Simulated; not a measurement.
# A F vacancy (surface) in a 3x3 cell of the 1x1 (100) surface of rock-salt LiF (cut with top plane F + Li)

Calculation: r2SCAN, at the PBE geometry and the start's symmetry (plane waves to 500 eV, PAW).

Set-up: 71 atoms, 6.1 Å thick at the start (thin: gaps and levels are the slab's own); mesh 3x3x1; 0.01 eV smearing; dipole correction on; single point; on the structure that PBE left under its start's symmetry; spin-polarised from one start with parallel moments (other orders not tried), ending with about 1.0 μB a cell; orders that need a larger cell were not tried, no spin-orbit, no U. The program's check for a lower electronic state was not made.

- formation energy against ½ F2(g) at the same level = 671 kJ/mol
- gap of the slab on its k-mesh = 1.28 eV
- highest filled level below the top vacuum level = 2.60 eV
- change of the step from the bottom to the top vacuum level, against the clean slab = 0.56 eV
- magnetic moment of the cell = 1.00 μB
